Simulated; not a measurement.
Related cells compared by their size of the site moment on Fe.

Cell A: AlFe (CsCl type, Pm-3m), 2 atoms in the cell, k-point mesh 16×16×16 on the run's own vectors.
```xyz
2
Lattice="2.8758 0.0000 0.0000 0.0000 2.8758 0.0000 0.0000 0.0000 2.8758" Properties=species:S:1:pos:R:3 pbc="T T T"
Al     0.0000     0.0000     0.0000
Fe     1.4379     1.4379     1.4379
```

Cell B: a supercell of 54 sites of AlFe (CsCl type, Pm-3m) with one empty Fe site amid 8 Al, k-point mesh 4×4×4.
```xyz
53
Lattice="8.6281 0.0000 0.0000 0.0000 8.6281 0.0000 0.0000 0.0000 8.6281" Properties=species:S:1:pos:R:3 pbc="T T T"
Al     0.0000     0.0000     0.0000
Fe     1.4238     1.4238     1.4238
Al     0.0000     0.0000     2.9043
Fe     1.4708     1.4708     4.3141
Al     0.0000     0.0000     5.7238
Fe     1.4238     1.4238     7.2043
Al     0.0000     2.9043     0.0000
Fe     1.4708     4.3141     1.4708
Al     0.0000     2.8363     2.8363
Fe     1.3408     4.3141     4.3141
Al     0.0000     2.8363     5.7919
Fe     1.4708     4.3141     7.1573
Al     0.0000     5.7238     0.0000
Fe     1.4238     7.2043     1.4238
Al     0.0000     5.7919     2.8363
Fe     1.4708     7.1573     4.3141
Al     0.0000     5.7919     5.7919
Fe     1.4238     7.2043     7.2043
Al     2.9043     0.0000     0.0000
Fe     4.3141     1.4708     1.4708
Al     2.8363     0.0000     2.8363
Fe     4.3141     1.3408     4.3141
Al     2.8363     0.0000     5.7919
Fe     4.3141     1.4708     7.1573
Al     2.8363     2.8363     0.0000
Fe     4.3141     4.3141     1.3408
Al     2.8844     2.8844     2.8844
Al     2.8844     2.8844     5.7437
Fe     4.3141     4.3141     7.2873
Al     2.8363     5.7919     0.0000
Fe     4.3141     7.1573     1.4708
Al     2.8844     5.7437     2.8844
Fe     4.3141     7.2873     4.3141
Al     2.8844     5.7437     5.7437
Fe     4.3141     7.1573     7.1573
Al     5.7238     0.0000     0.0000
Fe     7.2043     1.4238     1.4238
Al     5.7919     0.0000     2.8363
Fe     7.1573     1.4708     4.3141
Al     5.7919     0.0000     5.7919
Fe     7.2043     1.4238     7.2043
Al     5.7919     2.8363     0.0000
Fe     7.1573     4.3141     1.4708
Al     5.7437     2.8844     2.8844
Fe     7.2873     4.3141     4.3141
Al     5.7437     2.8844     5.7437
Fe     7.1573     4.3141     7.1573
Al     5.7919     5.7919     0.0000
Fe     7.2043     7.2043     1.4238
Al     5.7437     5.7437     2.8844
Fe     7.1573     7.1573     4.3141
Al     5.7437     5.7437     5.7437
Fe     7.2043     7.2043     7.2043
```

Cell C: a supercell of 54 sites of AlFe (CsCl type, Pm-3m) with one empty Al site amid 8 Fe, k-point mesh 4×4×4.
```xyz
53
Lattice="8.6281 0.0000 0.0000 0.0000 8.6281 0.0000 0.0000 0.0000 8.6281" Properties=species:S:1:pos:R:3 pbc="T T T"
Al     0.0371     0.0371     0.0371
Fe     1.5797     1.5797     1.5797
Al    -0.0185    -0.0185     2.8760
Fe     1.5797     1.5797     4.1724
Al     0.0371     0.0371     5.7150
Fe     1.4249     1.4249     7.1901
Al    -0.0185     2.8760    -0.0185
Fe     1.5797     4.1724     1.5797
Al    -0.1197     2.8760     2.8760
Fe     1.5797     4.1724     4.1724
Al    -0.0185     2.8760     5.7706
Fe     1.4249     4.3272     7.1901
Al     0.0371     5.7150     0.0371
Fe     1.4249     7.1901     1.4249
Al    -0.0185     5.7706     2.8760
Fe     1.4249     7.1901     4.3272
Al     0.0371     5.7150     5.7150
Fe     1.3842     7.1901     7.1901
Al     2.8760    -0.0185    -0.0185
Fe     4.1724     1.5797     1.5797
Al     2.8760    -0.1197     2.8760
Fe     4.1724     1.5797     4.1724
Al     2.8760    -0.0185     5.7706
Fe     4.3272     1.4249     7.1901
Al     2.8760     2.8760    -0.1197
Fe     4.1724     4.1724     1.5797
Fe     4.1724     4.1724     4.1724
Al     2.8760     2.8760     5.8718
Fe     4.3272     4.3272     7.1901
Al     2.8760     5.7706    -0.0185
Fe     4.3272     7.1901     1.4249
Al     2.8760     5.8718     2.8760
Fe     4.3272     7.1901     4.3272
Al     2.8760     5.7706     5.7706
Fe     4.3679     7.1901     7.1901
Al     5.7150     0.0371     0.0371
Fe     7.1901     1.4249     1.4249
Al     5.7706    -0.0185     2.8760
Fe     7.1901     1.4249     4.3272
Al     5.7150     0.0371     5.7150
Fe     7.1901     1.3842     7.1901
Al     5.7706     2.8760    -0.0185
Fe     7.1901     4.3272     1.4249
Al     5.8718     2.8760     2.8760
Fe     7.1901     4.3272     4.3272
Al     5.7706     2.8760     5.7706
Fe     7.1901     4.3679     7.1901
Al     5.7150     5.7150     0.0371
Fe     7.1901     7.1901     1.3842
Al     5.7706     5.7706     2.8760
Fe     7.1901     7.1901     4.3679
Al     5.7150     5.7150     5.7150
Fe     7.1901     7.1901     7.1901
```

All numbers come from an electronic-structure code, plane waves with PAW, the program's default PAW set, cutoff 420 eV. The structures are at rest with PBE, within the held lattices. Neutral cells; Fermi-Dirac smearing of at most 0.10 eV in the solids, energies taken to zero width. Larger cells are relaxed from a start prepared with the learned potential CHGNet, on a coarser mesh till forces fall under 0.03 eV/Å, which some starts already meet. The structures are the rest points that the relaxations reached, not proven lowest. No search over spin orders was made beyond those shown. No correction for cell size. A dispersion term ran beside these levels; it doesn't touch the electrons. Spin density integrated in a sphere around each atom; mean over the atoms, with the range where they differ.

Task: Give the size of the site moment on Fe (μB) at the level PBE, cell by cell.

Result: 
```csv
system,PBE
A,0.72
B,0.74 (0.51 to 1.26)
C,0.86 (0.26 to 1.83)
```

With PBE the mean is highest for C. A and B lie too close to rank: on a coarser 3×3×3 mesh, Fe sites in B with 0.70 and 0.51 μB come out at 0.65 and 0.47 μB.
